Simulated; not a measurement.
Spinel CdAl2O4 was calculated with revPBE (plane waves, PAW).

Run with plane-wave cutoff 520 eV, 8×8×8 k mesh, Fermi–Dirac smearing 0.01 eV, scalar-relativistic PAW data made under PBE.

The cell is scaled about its equilibrium volume:

```json
[
 {"V (Å³/atom)": "10.598", "P (GPa)": "7.32", "direct gap at Γ (eV)": "2.887"},
 {"V (Å³/atom)": "10.819", "P (GPa)": "3.46", "direct gap at Γ (eV)": "2.779"},
 {"V (Å³/atom)": "11.039", "P (GPa)": "-0.01", "direct gap at Γ (eV)": "2.673"},
 {"V (Å³/atom)": "11.260", "P (GPa)": "-3.13", "direct gap at Γ (eV)": "2.569"},
 {"V (Å³/atom)": "11.481", "P (GPa)": "-5.94", "direct gap at Γ (eV)": "2.466"}
]
```

A straight line through the gaps at Γ against ln V gives a volume deformation potential dE_g(Γ)/d ln V of -5.3 eV: the gap at Γ widens under compression.

Note: the volume lies 6 % above that of the published cell.

Spin–orbit coupling is not included.
